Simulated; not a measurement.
Start from BeSe in the zinc blende structure (space group F-43m, No. 216; a = 5.162 Å). Axes: x, y, z lie along the cube axes.

Structures relaxed with plane-wave PAW DFT at the r2SCAN level (unnamed code 500 eV), scalar-relativistic without spin-orbit coupling.

Base:

Simulated powder pattern, Mo Kα, λ = 0.71073 Å (kinematic, ideal powder, no thermal factors, no anomalous dispersion; the 14 strongest lines at most, above 2 %, up to 2θ = 40°):

```json
[
 {"2θ (°)": "13.70", "I/Imax (%)": "100", "hkl": "(111)"},
 {"2θ (°)": "15.83", "I/Imax (%)": "44", "hkl": "(200)"},
 {"2θ (°)": "22.46", "I/Imax (%)": "45", "hkl": "(220)"},
 {"2θ (°)": "26.40", "I/Imax (%)": "49", "hkl": "(311)"},
 {"2θ (°)": "27.59", "I/Imax (%)": "12", "hkl": "(222)"},
 {"2θ (°)": "31.97", "I/Imax (%)": "7.8", "hkl": "(400)"},
 {"2θ (°)": "34.93", "I/Imax (%)": "20", "hkl": "(331)"},
 {"2θ (°)": "35.86", "I/Imax (%)": "16", "hkl": "(420)"},
 {"2θ (°)": "39.42", "I/Imax (%)": "16", "hkl": "(422)"}
]
```

Now apply this change: strain tensor (xx, yy, zz, yz, xz, xy) = (−1.54, +0.01, −0.78, −0.12, +1.87, −0.04) %, atoms relaxed at fixed cell.

Task: Where do the lines fall after the change?

Result: 
Simulated powder pattern, Mo Kα, λ = 0.71073 Å (kinematic, ideal powder, no thermal factors, no anomalous dispersion; the 14 strongest lines at most, above 2 %, up to 2θ = 40°):

| 2θ (°) | d (Å) | I/Imax (%) | hkl |
|---|---|---|---|
| 13.62 | 2.997 | 53 | (-1 1 1) |
| 13.65 | 2.991 | 53 | (1 -1 1) |
| 13.98 | 2.919 | 100 | (111) |
| 15.83 | 2.581 | 31 | (002) |
| 15.96 | 2.559 | 30 | (020) |
| 16.09 | 2.540 | 29 | (200) |
| 22.30 | 1.838 | 16 | (2 -2 0) |
| 22.53 | 1.819 | 16 | (022) |
| 22.58 | 1.815 | 16 | (0 2 -2) |
| 22.63 | 1.811 | 15 | (2 0 -2) |
| 22.65 | 1.810 | 15 | (202) |
| 23.17 | 1.770 | 14 | (220) |
| 27.05 | 1.519 | 16 | (311) |
| 35.98 | 1.151 | 15 | (3 3 -1) |

The indices refer to the base's conventional cell; one index is shown for lines that coincide. The space group is now P1 (No. 1).

No phonon test of stability was made.
